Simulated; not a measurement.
The reference is Sn (space group I4_1/amd, No. 141; a = 5.950 Å, c = 3.214 Å; relaxed with 0.1 eV smearing). Axes: x, y, z lie along a, b, c of the conventional cell.

Structures relaxed with PBE (plane waves to 420 eV, PAW, no spin-orbit coupling), earlier PAW set.

Base:

Simulated powder pattern, Cu Kα1, λ = 1.54056 Å (kinematic, ideal powder, no thermal factors, no anomalous dispersion; the 10 strongest lines at most, above 2 %, up to 2θ = 90°):

| 2θ (°) | I/Imax (%) | hkl |
|---|---|---|
| 30.01 | 100 | (200) |
| 31.62 | 87 | (101) |
| 42.96 | 37 | (220) |
| 44.15 | 69 | (211) |
| 54.31 | 18 | (301) |
| 61.75 | 25 | (112) |
| 63.30 | 23 | (321) |
| 70.76 | 16 | (420) |
| 71.63 | 16 | (411) |
| 78.16 | 25 | (312) |

After one change:

Simulated powder pattern, Cu Kα1, λ = 1.54056 Å (kinematic, ideal powder, no thermal factors, no anomalous dispersion; the 10 strongest lines at most, above 2 %, up to 2θ = 90°):

```tsv
2θ (°)	I/Imax (%)
29.30	100
29.85	95
30.82	33
30.93	53
31.43	33
31.59	51
42.26	37
42.38	36
42.69	22
43.13	22
```

Which of these changes matches the shifts?
A) strain tensor (xx, yy, zz, yz, xz, xy) = (+2.40, +0.55, +1.34, −1.24, +1.17, +0.12) %
B) strain tensor (xx, yy, zz, yz, xz, xy) = (−4.17, −1.79, +1.94, +0.35, −0.64, −0.52) %
C) uniaxial strain ε_zz = −0.37 %
D) biaxial strain −3.35 %, plane normal [001], relaxed out of plane

A, strain tensor (xx, yy, zz, yz, xz, xy) = (+2.40, +0.55, +1.34, −1.24, +1.17, +0.12) %. Its volume per atom is 29.66 Å³ against 28.44 Å³, and its space group is P-1 (No. 2).

A biaxial case was relaxed in a doubled cell and then solved in the primitive one. Stability against distortions was not tested.

The program is a code for electronic structure.
